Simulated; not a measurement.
# Mg3Sb2 with two functionals, Sb → Sn

Consider Mg₃Sb₂ (space group P-3m1, No. 164; a = 4.5959 Å, c = 7.2716 Å).

(Cell as relaxed with PBE.)

Levels (PAW): PBE (420 eV, no spin-orbit coupling); r2SCAN (500 eV, no SOC).

Each level relaxes its own structure.

| base | PBE | r2SCAN |
|---|---|---|
| volume per atom | 26.60 Å³ | 26.18 Å³ |
| lattice parameter a | 4.596 Å | 4.567 Å |
| band gap | 0.15 eV | 0.61 eV |

Modification: every Sb is replaced by Sn; the structure is relaxed again.

| quantity | PBE | r2SCAN |
|---|---|---|
| c/a ratio | 1.383 | … |
| volume per atom | 26.51 Å³ | … |

**Question.** Predict the r2SCAN column.

**Answer.** 
- c/a ratio, r2SCAN: 1.388
- volume per atom, r2SCAN: 25.93 Å³

PBE's c/a ratio lies 0.005 below r2SCAN's; PBE's volume per atom lies 0.58 Å³ above r2SCAN's (2.2 %). Neither level is exact; r2SCAN is the comparison here, not a measurement.

With Sb present, leaving out spin-orbit coupling can change the band edges. No phonon test of stability was made. As relaxed here, Mg3Sn2 is a hypothetical phase, not in the database extracts checked. A zero or small gap of Mg3Sb2 can be the functional's error rather than a property of the material.
